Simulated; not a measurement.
## Point defect S on the C site (S_C) in 4H silicon carbide

The numbers are results of PBE, PAW (plane waves to 420 eV), not measurements. Cell: 256 sites, 4×2×2 repeats of a cell of 16 atoms; final energies on a 2×2×1 shifted mesh. Site at the start: the C(k) site. Energies of charged states are corrected for periodic images (point charge plus alignment at distant sites). Dielectric constants: PBE linear response of the host. Host gap at this level: 2.22 eV. Finite-size and sampling errors can reach tenths of an eV here. Levels are measured in PBE's own, too narrow, gap. Spin–orbit coupling is left out. Each state is the lowest found from its start.

Formation energies E_f are given with the Fermi level at the valence-band maximum. Chemical conditions: C-rich (Δμ(C) = 0.00 eV, Δμ(S) = -0.83 eV, bounded by SiS2 (Ibam); only phases computed here count, gases as isolated molecules at 0 K); Si-rich (Δμ(C) = -0.41 eV, Δμ(S) = -1.03 eV, bounded by SiS2 (Ibam); only phases computed here count, gases as isolated molecules at 0 K). Reference phases: C: graphite, S: S8 molecule in a box.

Charges with a result: +2, +1, 0, −1. Others weren't obtained, and one of them could lie lower, also by skipping a charge.

```
charge         moment (μB)  largest move off a lattice site (Å)  image correction with alignment (eV)  E_f, C-rich (eV)  E_f, Si-rich (eV)
------  ------------------  -----------------------------------  ------------------------------------  ----------------  -----------------
+2      not spin-polarised                                 0.36                                  0.56              0.65               0.44
+1†                    1.0                                 0.33                                  0.17                 –                  –
0*      not spin-polarised                                 0.35                                     –                 –                  –
−1*               quenched                                 0.36                                     –                 –                  –
```

* At this level the carrier isn't localised at the defect: at charge 0 electrons occupy the conduction band; at charge −1 electrons occupy the conduction band. Such a state is shallow or no state of the defect, and this cell gives it no level.

† Not settled in this cell, so no level is given: charge +1: carriers not clearly localised.

Starting moments that weren't kept: charge −1 began with 1 μB and ended with 0.0.

No other site or start that was run ended lower by more than 0.1 eV.

Flagged in the runs: a doubtful potential alignment, a host whose relaxation on this sampling wasn't shown to rest.
